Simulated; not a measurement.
# (MgO)1/(ScN)15 rock salt (001) superlattice on ScN

A (001) superlattice of 1 layers of MgO and 15 of ScN (both in the rock salt type), in-plane lattice that of ScN; the cell holds Mg1O1Sc15N15.

Level of theory: PBE (plane waves to 420 eV, PAW). Scalar-relativistic, without spin–orbit coupling; PBE gaps are too small against experiment. Its k-point mesh 10×10×1, Fermi–Dirac width 0.01 eV.

| Property | Value |
|---|---|
| period | 35.93 Å |
| in-plane lattice vector | 3.190 Å |
| PBE gap of the superlattice over the mesh and listed points off it | under 0.05 eV |

```
CELL_PARAMETERS angstrom
      3.19008     0.00000     0.00000
      0.00000     3.19008     0.00000
      0.00000     0.00000    35.93444
ATOMIC_POSITIONS crystal
  Mg 0.00000 0.00000 0.00000
  O  0.50000 0.50000 0.00000
  Sc 0.50000 0.50000 0.06102
  N  0.00000 0.00000 0.06092
  Sc 0.00000 0.00000 0.12336
  N  0.50000 0.50000 0.12337
  Sc 0.50000 0.50000 0.18617
  N  0.00000 0.00000 0.18615
  Sc 0.00000 0.00000 0.24893
  N  0.50000 0.50000 0.24893
  Sc 0.50000 0.50000 0.31170
  N  0.00000 0.00000 0.31169
  Sc 0.00000 0.00000 0.37447
  N  0.50000 0.50000 0.37447
  Sc 0.50000 0.50000 0.43724
  N  0.00000 0.00000 0.43723
  Sc 0.00000 0.00000 0.50000
  N  0.50000 0.50000 0.50000
  Sc 0.50000 0.50000 0.56276
  N  0.00000 0.00000 0.56277
  Sc 0.00000 0.00000 0.62553
  N  0.50000 0.50000 0.62553
  Sc 0.50000 0.50000 0.68830
  N  0.00000 0.00000 0.68831
  Sc 0.00000 0.00000 0.75107
  N  0.50000 0.50000 0.75107
  Sc 0.50000 0.50000 0.81383
  N  0.00000 0.00000 0.81385
  Sc 0.00000 0.00000 0.87664
  N  0.50000 0.50000 0.87663
  Sc 0.50000 0.50000 0.93898
  N  0.00000 0.00000 0.93908
```
